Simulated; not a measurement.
Start from BN in the h-BN type structure (space group P6_3/mmc, No. 194; a = 2.506 Å, c = 6.614 Å; layered, stacked along the Cartesian z axis). Axes: x lies along a and z along c of the hexagonal cell.

Calculations: PBE-D3(BJ), PAW, 420 eV (scalar-relativistic without spin-orbit coupling).

Base values:

```
Quantity                        Result
-----------------------------  -------
Band gap                       4.24 eV
Shortest interatomic distance  1.447 Å
Smallest direct gap            4.64 eV
```

It is then changed as follows: a pure shear with ε_xy = ε_yx = 0.0300; the atoms relax in the strained cell.

Problem. Estimate the effect on the band gap, energy relative to the base, shortest interatomic distance and smallest direct gap.

Solution. The band gap shrinks by 0.246 eV (4.24 eV → 4.00 eV); the energy rises by 34 meV/atom; the shortest interatomic distance decreases by 0.021 Å to 1.426 Å; the smallest direct gap decreases by 0.145 eV (4.64 eV → 4.49 eV).

Stability against distortions was not tested.
